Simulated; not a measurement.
(SrZrO3)4/(PbZrO3)4 cubic perovskite (001) superlattice on SrZrO3 (SrZrO3 and PbZrO3 held in this type, which need not be the stable form; untilted and non-polar, as the cell's symmetry holds it, where a distortion can lie lower)

A (001) superlattice of 4 unit cells of SrZrO3 and 4 of PbZrO3 (both in the cubic perovskite type), in-plane lattice that of SrZrO3; the cell holds Sr4O24Zr8Pb4 (SrZrO3 and PbZrO3 held in this type, which need not be the stable form; untilted and non-polar, as the cell's symmetry holds it, where a distortion can lie lower). Offsets are the edge of PbZrO3 less that of SrZrO3.

Methods: PBE (plane waves to 420 eV, PAW); HSE06 (plane waves to 420 eV, PAW). Geometries and values that name no level are of the first. No spin–orbit coupling; with elements this heavy it can move edges by tenths of an eV. Its k-point mesh 6×6×1, Fermi–Dirac width 0.01 eV. HSE06 ran on meshes of its own (5×5×5); its edges and gaps are taken over the mesh and over extra points off it, mostly where PBE has its edges.

period: 33.47 Å
in-plane lattice vector: 4.172 Å
PBE gap of the superlattice over the mesh and listed points off it: 2.28 eV
valence offset, PbZrO3 less SrZrO3 (PBE): -0.25 eV
valence offset, PbZrO3 less SrZrO3 (HSE06 edges on the PBE line-up): -0.09 eV

```xyz
40
Lattice="4.1721 0.0000 0.0000 0.0000 4.1721 0.0000 0.0000 0.0000 33.4724" Properties=species:S:1:pos:R:3 pbc="T T T"
Sr     0.0000     0.0000    -0.0202
O      2.0860     2.0860    -0.0211
Zr     2.0860     2.0860     2.0661
O      2.0860     0.0000     2.0668
O      0.0000     2.0860     2.0668
Sr     0.0000     0.0000     4.1513
O      2.0860     2.0860     4.1516
Zr     2.0860     2.0860     6.2379
O      2.0860     0.0000     6.2379
O      0.0000     2.0860     6.2379
Sr     0.0000     0.0000     8.3246
O      2.0860     2.0860     8.3242
Zr     2.0860     2.0860    10.4097
O      2.0860     0.0000    10.4091
O      0.0000     2.0860    10.4091
Sr     0.0000     0.0000    12.4960
O      2.0860     2.0860    12.4970
Zr     2.0860     2.0860    14.5774
O      2.0860     0.0000    14.5319
O      0.0000     2.0860    14.5319
Pb     0.0000     0.0000    16.6782
O      2.0860     2.0860    16.6812
Zr     2.0860     2.0860    18.7777
O      2.0860     0.0000    18.7771
O      0.0000     2.0860    18.7771
Pb     0.0000     0.0000    20.8765
O      2.0860     2.0860    20.8764
Zr     2.0860     2.0860    22.9741
O      2.0860     0.0000    22.9741
O      0.0000     2.0860    22.9741
Pb     0.0000     0.0000    25.0718
O      2.0860     2.0860    25.0718
Zr     2.0860     2.0860    27.1705
O      2.0860     0.0000    27.1711
O      0.0000     2.0860    27.1711
Pb     0.0000     0.0000    29.2700
O      2.0860     2.0860    29.2670
Zr     2.0860     2.0860    31.3708
O      2.0860     0.0000    31.4163
O      0.0000     2.0860    31.4163
```
